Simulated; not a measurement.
## SiO$_{2}$ (space group C222_1, No. 20)

```
CELL_PARAMETERS angstrom
      2.49700    -4.41911     0.00000
      2.49700     4.41911     0.00000
      0.00000     0.00000     8.32954
ATOMIC_POSITIONS crystal
  Si 0.74160 0.41308 0.06273
  Si 0.25840 0.58692 0.56273
  Si 0.41308 0.74160 0.93727
  Si 0.58692 0.25840 0.43727
  O  0.53724 0.10445 0.95738
  O  0.46276 0.89555 0.45738
  O  0.67591 0.67591 0.00000
  O  0.32409 0.32409 0.50000
  O  0.89555 0.46276 0.54262
  O  0.10445 0.53724 0.04262
  O  0.34441 0.65559 0.75000
  O  0.65559 0.34441 0.25000
```

Computed with PBEsol, no spin-orbit coupling. Settings: 6×6×4 k-points, 0.05 eV Fermi–Dirac smearing.

* **Volume per atom**: 15.32 Å³
* **Density**: 2.17 g/cm³
* **Band gap**: 5.59 eV, indirect, Y → Γ
* **Electron mass**: 0.55 mₑ
* **Lowest conduction-band minima above the VBM**: Γ 5.59 eV
* **Total energy**: -582.204 eV/atom (σ→0; compares only within this code and set-up)

Effective masses come from finite differences of ±0.01 Å⁻¹. No phonon test of stability was made. The base started in P2_1 and relaxed to C222_1 at this level.
